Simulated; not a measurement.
Base system: LiTaO3 (space group R3c, No. 161; a = 5.137 Å, c = 13.801 Å (hexagonal axes)).

Structures relaxed with DFT with r2SCAN, PAW potentials and a 500 eV plane-wave cutoff, no spin-orbit coupling.

Base:

Simulated powder pattern, Mo Kα, λ = 0.71073 Å (kinematic, ideal powder, no thermal factors, no anomalous dispersion; the 14 strongest lines at most, above 2 %, up to 2θ = 40°):

```json
[
 {"2θ (°)": "10.91", "I/Imax (%)": "100", "hkl": "(012)"},
 {"2θ (°)": "14.98", "I/Imax (%)": "44", "hkl": "(104)"},
 {"2θ (°)": "15.91", "I/Imax (%)": "32", "hkl": "(110)"},
 {"2θ (°)": "19.33", "I/Imax (%)": "19", "hkl": "(202)"},
 {"2θ (°)": "21.92", "I/Imax (%)": "21", "hkl": "(024)"},
 {"2θ (°)": "23.94", "I/Imax (%)": "32", "hkl": "(116)"},
 {"2θ (°)": "25.13", "I/Imax (%)": "23", "hkl": "(122)"},
 {"2θ (°)": "25.53", "I/Imax (%)": "11", "hkl": "(018)"},
 {"2θ (°)": "27.20", "I/Imax (%)": "20", "hkl": "(214)"},
 {"2θ (°)": "27.73", "I/Imax (%)": "13", "hkl": "(300)"},
 {"2θ (°)": "33.13", "I/Imax (%)": "7.8", "hkl": "(306)"},
 {"2θ (°)": "34.03", "I/Imax (%)": "10", "hkl": "(312)"},
 {"2θ (°)": "34.33", "I/Imax (%)": "9.1", "hkl": "(128)"},
 {"2θ (°)": "36.96", "I/Imax (%)": "7.9", "hkl": "(226)"}
]
```

One thing is altered: cell and atoms relaxed at a pressure of 10 GPa.

After the change:

Simulated powder pattern, Mo Kα, λ = 0.71073 Å (kinematic, ideal powder, no thermal factors, no anomalous dispersion; the 14 strongest lines at most, above 2 %, up to 2θ = 40°):

| 2θ (°) | I/Imax (%) | hkl |
|---|---|---|
| 11.15 | 100 | (012) |
| 15.27 | 46 | (104) |
| 16.30 | 32 | (110) |
| 19.80 | 21 | (202) |
| 22.41 | 20 | (024) |
| 24.43 | 33 | (116) |
| 25.75 | 22 | (122) |
| 25.98 | 11 | (018) |
| 27.84 | 20 | (214) |
| 28.44 | 13 | (300) |
| 34.89 | 9.8 | (312) |
| 35.06 | 9.2 | (128) |
| 36.50 | 7.7 | (134) |
| 37.83 | 8.2 | (226) |

The indices refer to the base's conventional cell; one index is shown for lines that coincide.

Load acts through the strain it causes; cell and atoms are relaxed under it. Stability against distortions was not tested. No other phases were tried under pressure.
